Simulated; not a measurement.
## Zone-centre phonon calculation of Os (P6_3/mmc, 2 atoms in the cell) at several settings

```yaml
crystal:
  lattice:
    - [2.69176, 0.00000, 0.00000]
    - [-1.34588, 2.33113, 0.00000]
    - [0.00000, 0.00000, 4.24065]
  atoms:
    - { symbol: Os, position: [0.33333, 0.66667, 0.25000] }
    - { symbol: Os, position: [0.66667, 0.33333, 0.75000] }
```

Base: PBE. Its settings: basis.ecutwfc = 420 eV; kpoints.mp_grid.grid = 18 18 10; hamiltonian.xc = pbe; hamiltonian.pseudopotentials = {kind: paw} (the program's default PAW files); scf.occupations.method = cold; scf.occupations.width = 0.1 eV. Starting volume 13.30 Å³ per atom.

Each line gives the change from the base single point and the result:

- scf.convergence.dr2_threshold: default (1e-07 eV) → 0.0001 eV; phonons.method: default → dfpt: zone-centre frequencies (cm⁻¹; negative means imaginary) 0, 0, 0, 184, 184, 261.
- phonons.method: default → dfpt (scf.convergence.dr2_threshold left at its default, which is 1e-11 eV in this phonon run): zone-centre frequencies (cm⁻¹; negative means imaginary) 0, 0, 0, 184, 184, 261.

The starting cell comes from a database of computed structures (which also holds hypothetical and non-ambient phases and stackings), without a prior relaxation at this level. Its lattice was rescaled by a random factor within 2.5 % of one. Spin polarisation is off. In the base run, with a pressure of about 33 GPa the cell is away from its equilibrium volume at this level.

The frequencies belong to this unrelaxed, compressed cell.

Left out of this page: 1 run of the series outside the window shown, repeating another row's setting, or not comparable.

Keys are those of the program.
